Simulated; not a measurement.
## Co4N, pressure series

The reference is Co4N (space group Pm-3m, No. 221; a = 3.670 Å; ferromagnetic; a cell from a computed database, its experimental status unchecked).

Cell and atoms are relaxed at each pressure.

Level of theory: PBEsol/PAW, no spin-orbit coupling.

Notes on the quantities. enthalpy: H = E + PV relative to the base's energy.

```
change                 enthalpy  lattice parameter a
----------------  -------------  -------------------
base                          –              3.670 Å
pressure −2 GPa   -0.12 eV/atom              3.680 Å
pressure −1 GPa   -0.06 eV/atom              3.675 Å
pressure 0.3 GPa  +0.02 eV/atom              3.669 Å
pressure 0.7 GPa  +0.04 eV/atom              3.667 Å
pressure 1.5 GPa  +0.09 eV/atom              3.663 Å
pressure 3 GPa    +0.18 eV/atom              3.656 Å
pressure 5 GPa    +0.31 eV/atom              3.647 Å
pressure 7.5 GPa  +0.46 eV/atom              3.636 Å
pressure 10 GPa   +0.61 eV/atom              3.626 Å
```

The magnetic state is the one reached from the starting moments; the real material's order can differ, and small cells can't hold many antiferromagnetic ones. Load acts through the strain it causes; cell and atoms are relaxed under it. Stability against distortions was not tested. No other phases were tried under pressure.
